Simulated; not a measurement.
Consider the formation energy of Cs2SnI6 (Fm-3m) from the elements. Reaction: Sn (white tin) + 6 I (Cmce) + 2 Cs (bcc) → Cs2SnI6 (Fm-3m). Negative: the products are lower in energy. The value is per atom of the solid.

Cs2SnI6 (Fm-3m), 9 atoms in the cell, k-point mesh 6×6×6 on the run's own vectors.
```xyz
9
Lattice="0.0000 5.8199 5.8199 5.8199 0.0000 5.8199 5.8199 5.8199 0.0000" Properties=species:S:1:pos:R:3 pbc="T T T"
Cs     2.9100     2.9100     2.9100
Cs     8.7299     8.7299     8.7299
Sn     0.0000     0.0000     0.0000
I      5.8199     8.7458     5.8199
I      5.8199     2.8940     5.8199
I      5.8199     5.8199     8.7458
I      5.8199     5.8199     2.8940
I      8.7458     5.8199     5.8199
I      2.8940     5.8199     5.8199
```

Sn (white tin, I4₁/amd), 2 atoms in the cell, k-point mesh 22×22×22 on the run's own vectors. Conventional cell: a = 5.8626 Å, b = 5.8626 Å, c = 3.1683 Å, α = 90.00°, β = 90.00°, γ = 90.00°.

I (Cmce), 4 atoms in the cell, k-point mesh 10×10×4 on the run's own vectors. Conventional cell: a = 7.3477 Å, b = 4.4864 Å, c = 9.6503 Å, α = 90.00°, β = 90.00°, γ = 90.00°.

Cs (bcc, Im-3m), 1 atom in the cell, k-point mesh 14×14×14 on the run's own vectors. Conventional cell: a = b = c = 6.0402 Å, α = β = γ = 90.00°.

Computed with an electronic-structure code (plane waves, PAW), the program's default PAW set, cutoff 420 eV. The structures are at rest with PBE+D3(BJ); other levels are single points on them. HSE06 runs on coarser k-point meshes, mended by the PBE difference between the two meshes. Some cells are metallic or hold partly filled levels, where a hybrid on a coarse mesh is less sure. Neutral cells; Fermi-Dirac smearing of at most 0.10 eV in the solids, energies taken to zero width. The lattices are those relaxed with PBE+D3(BJ), so at other levels the solids can be strained, which adds to the spread. A dispersion term (D3(BJ), or D4 for r2SCAN) was computed beside these levels and is taken off wherever the name lacks it. Static lattices, no vibrational contributions. The structures are the rest points that the relaxations reached, not proven lowest. Spin-orbit coupling is left out.

What is the computed value (PBE)?

-0.94 eV/atom, for Sn (white tin) + 6 I (Cmce) + 2 Cs (bcc) → Cs2SnI6 (Fm-3m).

List the value at the remaining levels and say how far they part.


| Functional | value (eV/atom) | less PBE |
|---|---|---|
| HSE06 | -1.06 | -0.12 |

The levels shown span 0.12 eV/atom, from HSE06 (-1.06) to PBE (-0.94).

The program is a first-principles code.
